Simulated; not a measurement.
The (111) surface of ScAl3 in its 1x1 cell (cut with top plane 3 Al + Sc, bottom plane 3 Al + Sc), outermost plane spacing 2.37 Å in the ideal cut

Level of theory: PBE (plane waves to 420 eV, PAW).

Model: 24-atom slab, Al18Sc6, 11.9 Å thick at the start, 8x8x1 mesh, Fermi-Dirac 0.1 eV, dipole correction, all atoms relaxed; symmetry of the start imposed; no spin, no spin-orbit, no U.

The surface energy (mean of both faces) is 77 meV/Å², the surface energy before relaxation comes out as 1.29 J/m² and the work function of the top face is 4.29 eV. The energy released by relaxation is 0.23 eV and the cost is roughly 5 core-minutes.
